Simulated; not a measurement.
CuCl: thickness series

The parent structure is CuCl in the zinc blende structure (space group F-43m, No. 216).

```
CuCl
1.0
    0.00000     2.67871     2.67871
    2.67871     0.00000     2.67871
    2.67871     2.67871     0.00000
Cl Cu
1 1
Direct
  0.25000   0.25000   0.25000
  0.00000   0.00000   0.00000
```

Cartesian axes are those of the cell as printed.

Free-standing slabs (2 atom(s) a layer) normal to [110] with 15 Å of vacuum; in-plane cell held at bulk.

Computed with r2SCAN, no spin-orbit coupling.

Before the change:

```
Item       Result
--------  -------
Band gap  0.97 eV
```

The aim is a band gap between 1.38 eV and 1.51 eV. Which of these changes reaches it?
(A) 4 layers
(B) 1 layer
(C) 2 layers
(D) 5 layers

D, 5 layers. It gives 1.47 eV; 1 layer gives 2.78 eV; 2 layers gives 1.78 eV; 4 layers gives 1.96 eV. Changes not listed may reach it too

Whether these cells are dynamically stable was not tested. No Hubbard U is applied. The final runs are not spin-polarised.
